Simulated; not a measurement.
Competing hops of interstitial Na in silicon, charge state +1

Consider interstitial Na in silicon, charge state +1. All values below come from PBE, PAW (plane waves to 420 eV).

64-site cell at the relaxed PBE lattice, a 2×2×2 k-point mesh shifted by half a step, smearing 0.01 eV, spin-restricted, no finite-size correction. Static, classical nuclei. The charge state is imposed; whether it is stable for some Fermi level was not computed. Sites that were not tried may lie lower.

Barriers: single points on a 3×3×3 k-point mesh shifted by half a step at the bands' geometries.

```json
[
 {"Route": "a direct jump of one Na atom", "Start site over the lowest site run (eV)": "0.00", "Hop (Å)": "2.36", "Forward barrier (eV)": "1.10", "Backward barrier (eV)": "1.10", "Neighbours at the start": "4 Si at 2.52, 6 Si at 2.79 Å", "Neighbours at the saddle": "6 Si at 2.47 Å", "Saddle order": "not checked, on a symmetry element", "Forward, on the band's own sampling (eV)": "1.11"}
]
```

Paths come from nudged elastic bands with a climbing image.  A band can be held on a symmetry element, so unchecked saddle points there may be too high.
